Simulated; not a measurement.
H2 on monolayer 1H MoS2, one in a 3x3 cell, started at the site 'over Mo at depth 1.6 Å'

Host crystal: monolayer 1H MoS2, with a band gap (PBE, scalar-relativistic without spin-orbit coupling).

Method: PBE with D3(BJ) dispersion (plane waves to 420 eV, PAW).

Slab: 29 atoms; k 2x2x1, smearing 0.01 eV, dipole-corrected; 1 atoms held, the rest relaxed; no symmetry held; no spin, no spin-orbit, no U. At the end no host atom lies within bonding distance. In D3-corrected PBE it is, or lies within 0.03 eV of, the lowest of the starts that converged.

- adsorption energy against H2(g) = -1.46 kcal/mol
- change of the step from the bottom to the top vacuum level, against the clean slab = -0.008 eV
- energy released by relaxation = 0.75 eV
- height of the binding atom over the mean of the host atoms within 0.3 Å of the top one = 2.919 Å
- nearest host atoms of the binding atom = S at 3.28 Å, S at 3.51 Å, S at 3.62 Å
- largest move of a host atom = 0.01 Å
- cost = around 9 core-minutes (rough)

A negative adsorption energy means that the adsorbate is more stable on the surface than in its reference.
